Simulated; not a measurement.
YN under load (space group I4/mmm), r2SCAN, rigid bands run with an electronic-structure code. Condition of this run: biaxial stress in (001) of 9 GPa (compression positive) (the target of the relaxation). Band gap 0.41 eV, N_c = 7.84e18 cm⁻³ and N_v = 2.49e19 cm⁻³ at 300 K, conductivity masses along y (a = (0.00, 2.38, 2.45) Å; b = (2.38, 0.00, 2.45) Å; c = (2.38, 2.38, 0.00) Å) of 0.253 mₑ (electrons) and 0.347 mₑ (holes). Take k_BT = 0.02585 eV.

Question: Find the intrinsic carrier density and the intrinsic Fermi level.

Answer: n_i = √(N_c N_v) exp(−E_g/2k_BT) = 1.40e19 × exp(−7.93) = 5.0e15 cm⁻³. The level lies (k_BT/2) ln(N_v/N_c) = 15 meV from mid-gap (positive towards the conduction band). Each 0.1 eV added to the gap lowers n_i by a factor of 6.9.

Question: What thermal injection velocity √(2k_BT/πm) limits a ballistic channel along the direction named?

Answer: 1.07e7 cm/s for electrons and 9.13e6 cm/s for holes, a ratio of √(m_h/m_e) = 1.17, for dilute carriers.

Question: What built-in voltage has an abrupt junction with N_A = 1e17 and N_D = 1e18 cm⁻³, all dopants ionised?

Answer: V_bi = E_g/e − (k_BT/e) ln(N_c N_v/(N_A N_D)) = 0.41 − 0.02585 × 7.58 = 0.21 V, for the computed gap.

Rigid bands with the computed gap; masses take one relaxation time for all states. Spin-orbit coupling is left out; where it splits the top of the valence band, N_v and the p-type Seebeck coefficient come out somewhat high without it. Geometry: cell and atoms relaxed with PBEsol.
